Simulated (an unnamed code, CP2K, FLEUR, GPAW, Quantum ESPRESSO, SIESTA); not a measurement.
Code comparison for a (001) slab of Pb (cut from a parent of space group no. 194; 4 atoms in the cell)

Self-consistent single point.

```xyz
4
Lattice="3.5244 0.0000 0.0000 -1.7622 3.0522 0.0000 0.0000 0.0000 22.6215" Properties=species:S:1:pos:R:3 pbc="T T T"
Pb     0.0000     0.0000    15.6215
Pb     0.0000     0.0000     9.8739
Pb     0.0000     2.0348     7.0000
Pb     1.7622     1.0174    12.7477
```

All programs got the same cell, k-point mesh and kind of occupations (in the unnamed code's words: kpoints.mp_grid.grid = 11 11 1; scf.occupations.method = fermi_dirac; scf.occupations.width = 0.136 eV); potentials, basis and cutoffs are each program's usual ones.

```csv
code,model,largest force (eV/Å),k-points,cutoff
FLEUR,"PBE, all-electron FLAPW (FLEUR), scalar-relativistic valence",0.319,16,Kmax 3.8 1/bohr
CP2K,"PBE, GPW, DZVP-MOLOPT-SR-GTH basis, GTH-PBE potentials (GTH_POTENTIALS)",0.326,61,grid 400 Ry
unnamed code,"PBE, PAW files",0.319,16,default
SIESTA,"GGA PBE, numerical atomic orbitals DZP, PseudoDojo PBE standard norm-conserving potentials (rewritten from UPF to PSML)",0.259,61,grid 400 Ry
Quantum ESPRESSO,"PBE, PseudoDojo standard norm-conserving (PBE) pseudopotentials",0.313,16,65 Ry
GPAW,"PBE, GPAW PAW datasets PBE (gpaw-data 1.0.1)",0.320,16,550 eV
```

Size of the force on each atom (eV/Å):

```tsv
code	Pb1	Pb2	Pb3	Pb4
FLEUR	0.052	0.319	0.167	0.203
CP2K	0.044	0.326	0.161	0.209
unnamed code	0.057	0.319	0.172	0.204
SIESTA	0.019	0.259	0.093	0.148
Quantum ESPRESSO	0.063	0.313	0.177	0.198
GPAW	0.073	0.320	0.188	0.205
```

The spread over the programs that give each value: largest force within 0.067 eV/Å.

The starting cell comes from a database of computed structures (which also holds hypothetical and non-ambient phases and stackings), without a prior relaxation at this level. The slab is cut from that crystal, and its faces are unrelaxed. On the unnamed code's run: Spin-orbit coupling is off. The two faces of this cut differ, and no dipole correction was used.

**Question.** Why do the programs differ, and what cannot be compared?

**Answer.** Differences of this kind can come from the potentials, where these differ, and from what each basis and cutoff leave unconverged. The valence holds different numbers of electrons (FLEUR 56, CP2K 16, the unnamed code 56, SIESTA 56, Quantum ESPRESSO 56, GPAW 56). The zero of total energies and Fermi levels follows the potentials and each program's conventions, so they are not compared here. CP2K and SIESTA use small atom-centred bases, whose incompleteness enters pressures, forces and empty levels differently from a plane-wave cutoff. FLEUR treats all electrons, but the usual bases taken here (sphere radii, linearisation, local orbitals, empty states) were not tested for convergence, so the values are no reference for the others. The programs reduce the same mesh by symmetry to different extents, which changes the work and not the result.

Left out of this page: ABINIT (stopped by limits of time or memory); Elk (not drawn, or without a comparable value).

Keys are those of the unnamed code.
